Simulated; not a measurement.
C (hexagonal diamond, lonsdaleite, P6_3/mmc; not graphite), r2SCAN, rigid bands run with an electronic-structure code: Condition of this run: biaxial stress in the c plane of 22 GPa (compression positive) (the target of the relaxation). band gap 3.40 eV, N_c = 1.17e19 cm⁻³ and N_v = 1.79e19 cm⁻³ at 300 K, conductivity masses along y (a = (2.46, 0.00, 0.00) Å; b = (-1.23, 2.13, 0.00) Å; c = (0.00, 0.00, 4.16) Å) of 0.447 mₑ (electrons) and 0.432 mₑ (holes). Take k_BT = 0.02585 eV.

What built-in voltage has an abrupt junction with N_A = 1e17 and N_D = 1e18 cm⁻³, all dopants ionised?

V_bi = E_g/e − (k_BT/e) ln(N_c N_v/(N_A N_D)) = 3.40 − 0.02585 × 7.65 = 3.20 V. It follows the computed gap one for one.

Find the intrinsic carrier density and the intrinsic Fermi level.

n_i = √(N_c N_v) exp(−E_g/2k_BT) = 1.45e19 × exp(−65.76) = 4.0e-10 cm⁻³. The level lies (k_BT/2) ln(N_v/N_c) = 5 meV from mid-gap (positive towards the conduction band). Each 0.1 eV added to the gap lowers n_i by a factor of 6.9.

A film of it is 5 nm thick, with its normal along the direction named. Estimate the confinement energies in an infinite well.

ħ²π²/(2m t²) = 0.376 eV·nm²/(m/mₑ × t²) gives 33.6 meV for electrons and 34.8 meV for holes, so the gap would widen to about 3.47 eV. Finite barriers and nonparabolic bands lower this, and with several valleys or bands the heaviest mass along the normal sets the lowest level, not this average.

Rigid, parabolic bands with the computed gap; masses take one relaxation time for all states. Spin-orbit coupling is left out. Geometry: cell and atoms relaxed with PBEsol.
